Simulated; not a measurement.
Base system: KNbO$_{3}$ in the cubic perovskite structure (space group Pm-3m, No. 221; a = 3.986 Å). Axes: x, y, z lie along the cube axes.

Computed with PBEsol, PAW, 420 eV (without spin-orbit coupling).

Now apply this change: tensor shear ε_yz = −1.62 % (engineering shear γ = -0.0324), atoms relaxed at fixed cell.

Task: Predict the stress tensor and what it implies for the stiffness.

Result: Stress of the strained cell less that of the base (GPa, compression positive):
```
   0.03    0.00    0.00
   0.00    0.04    3.06
   0.00    3.06    0.04
```

Then −Δσ/γ with γ = 2ε = -0.0324 gives secant stiffness values (nonlinear terms included at this strain): C44 ≈ 94 GPa.

No phonon test of stability was made. Many cubic perovskites are stable only at high temperature; tilts and polar distortions were not tested. This is not the structure that KNbO3 has at room temperature and ambient pressure.
